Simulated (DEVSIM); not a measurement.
Structure: Cr/Ta2O5/p-Si capacitor, at 300 K.

```
layer (left to right)  material  thickness (nm)  Na (cm⁻³)
---------------------  --------  --------------  ---------
1                         Ta2O5            12.0          -
2                            Si            6300     8.2e15
```

Metal gate on the left, work function 4.5 eV. Fixed charge at the semiconductor interface -1.4e11 cm⁻² (in units of +e); no interface traps.

This is a model device: material constants are rounded textbook-type values typed into the input, and sizes, dopings and lifetimes were drawn at random. Values at 300 K.

| parameter | Ta2O5 | Si |
|---|---|---|
| gap (eV) | 4.4 | 1.124 |
| affinity (eV) | 3.3 | 4.05 |
| permittivity | 24 | 11.7 |
| Nc (cm⁻³) | - | 2.86e19 |
| Nv (cm⁻³) | - | 3.1e19 |

Simulated with DEVSIM: 1D Poisson equation in equilibrium, Boltzmann statistics, complete ionisation; no quantum confinement or tunnelling. Metal contacts follow the ideal Schottky-Mott rule: no Fermi-level pinning, no interface dipoles.

The Ta2O5 thickness was swept, all else fixed.

```json
[
 {"Ta2O5 thickness (μm)": "0.0048", "threshold voltage (band bending 2φF) (V)": "0.25", "minimum of the low-frequency capacitance (μF/cm²)": "0.0359", "capacitance of the dielectric stack (μF/cm²)": "4.43"},
 {"Ta2O5 thickness (μm)": "0.0066", "threshold voltage (band bending 2φF) (V)": "0.26", "minimum of the low-frequency capacitance (μF/cm²)": "0.0359", "capacitance of the dielectric stack (μF/cm²)": "3.22"},
 {"Ta2O5 thickness (μm)": "0.0084", "threshold voltage (band bending 2φF) (V)": "0.27", "minimum of the low-frequency capacitance (μF/cm²)": "0.0357", "capacitance of the dielectric stack (μF/cm²)": "2.53"},
 {"Ta2O5 thickness (μm)": "0.01", "threshold voltage (band bending 2φF) (V)": "0.27", "minimum of the low-frequency capacitance (μF/cm²)": "0.0353", "capacitance of the dielectric stack (μF/cm²)": "2.13"},
 {"Ta2O5 thickness (μm)": "0.012", "threshold voltage (band bending 2φF) (V)": "0.28", "minimum of the low-frequency capacitance (μF/cm²)": "0.0349", "capacitance of the dielectric stack (μF/cm²)": "1.77"},
 {"Ta2O5 thickness (μm)": "0.014", "threshold voltage (band bending 2φF) (V)": "0.28", "minimum of the low-frequency capacitance (μF/cm²)": "0.0346", "capacitance of the dielectric stack (μF/cm²)": "1.52"}
]
```

From the first row to the last the threshold voltage (band bending 2φF) goes from 0.25 to 0.28. From the first row to the last the minimum of the low-frequency capacitance goes from 0.0359 to 0.0346.
